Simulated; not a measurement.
```xyz
22
Lattice="3.8680 -0.0006 0.0016 -0.0001 3.8685 -0.0877 -1.9335 -2.2751 25.6613" Properties=species:S:1:pos:R:3 pbc="T T T"
Si    -0.1245    -0.0888     1.5451
Si     1.8027    -1.5154     1.1881
Si     1.7884     1.6990     4.4446
Si    -0.1450     1.7904     3.0359
Si    -0.1456    -0.1740     7.2166
Si     1.7890    -0.2033     5.8541
Si     1.7872     1.8198     9.9051
Si    -0.1464     1.7908     8.5387
Si    -0.1470    -0.0525    12.6774
Si     1.7875    -0.0837    11.3154
Si     1.7862     1.9363    15.3188
Si    -0.1472     1.9124    13.9774
Nb    -0.1482     1.9775    17.0509
Ir     1.7858     0.0402    17.0172
Nb    -0.1497    -1.8010    21.0425
Ir     1.7841     0.1308    21.0058
Ir     1.7849     2.0188    18.9574
Ir    -0.1490     0.0845    18.9772
Nb    -0.1525    -1.7251    24.9853
Ir     1.7823     0.2335    24.9473
Ir     1.7833    -1.7538    23.0590
Ir    -0.1509     0.1720    22.9805
```

The first 12 atoms are the substrate (Si), the rest the film (Ir3Nb).

Levels used, each named beside its values: PBE (plane waves to 420 eV, PAW); r2SCAN (plane waves to 500 eV, PAW). Geometries and values that name no level are of the first. No spin–orbit coupling; the runs are not spin-polarised; PBE gaps are too small against experiment. Its k-point mesh 8×8×1, Fermi–Dirac width 0.05 eV.

**Question.** Describe the bonding at the interfaces and give the barriers.

**Answer.** A periodic stack without vacuum, Ir3Nb (0 0 1) on silicon (0 0 1) (film strained to the substrate, started from cuts of the bulks and a machine-learned relaxation): substrate slab Si12, film Nb3Ir7, surface cells [[1, 0], [1, 1]] and [[0, 1], [-1, 0]], film strained by -1.4 and -1.4 %, outermost planes Si/Si and IrNb/IrNb as cut, which need not be the usual terminations and can put a slab off its formula. The two interfaces relaxed to different structures; the barriers are one value for the whole stack, not resolved by interface, and the silicon slab is thin, so each interface alone may differ.
| Item | Result |
|---|---|
| interface area | 15.0 Å² |
| period | 25.60 Å |
| gaps between the outermost planes at the two interfaces | 1.66 and 1.81 Å |
| Nb–Si contacts across the interfaces within 1.22 times the sum of covalent radii | 7, mean 2.80 Å |
| Ir–Si contacts across the interfaces within 1.22 times the sum of covalent radii | 5, mean 2.58 Å |
| hole barrier (PBE) | 0.47 eV |
| electron barrier (PBE) | 0.13 eV |
| hole barrier (r2SCAN on the PBE geometry) | 0.59 eV |
| electron barrier (r2SCAN on the PBE geometry) | 0.21 eV |
